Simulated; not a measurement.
**CsPbBr3, pressure series**

Take CsPbBr3 in the cubic perovskite structure (space group Pm-3m, No. 221; a = 6.003 Å) as the base.

Cell and atoms are relaxed at each pressure.

Level of theory: PBE (plane waves to 420 eV, PAW, no spin-orbit coupling), earlier PAW set.

```
case             band gap  volume per atom
---------------  --------  ---------------
base              1.79 eV         43.26 Å³
pressure −2 GPa   2.17 eV         50.55 Å³
pressure −1 GPa   1.98 eV         46.04 Å³
pressure 3 GPa    1.30 eV         38.33 Å³
pressure 7 GPa    0.74 eV         34.60 Å³
pressure 15 GPa      zero         30.34 Å³
pressure 30 GPa      zero         26.14 Å³
pressure 50 GPa      zero         22.99 Å³
pressure 75 GPa      zero         20.61 Å³
```

The mesh was chosen for an insulator and is coarse for the gapless case. With Pb present, leaving out spin-orbit coupling can change the band edges. Load acts through the strain it causes; cell and atoms are relaxed under it. No phonon test of stability was made. No other phases were tried under pressure. The final runs are not spin-polarised. Many cubic perovskites are stable only at high temperature; tilts and polar distortions were not tested. This is not the structure that CsPbBr3 has at room temperature and ambient pressure. A zero or small gap of CsPbBr3 under pressure 15 GPa, CsPbBr3 under pressure 30 GPa and CsPbBr3 under pressure 50 GPa can be the functional's error rather than a property of the material.

The program is a quantum-chemistry and plane-wave code.
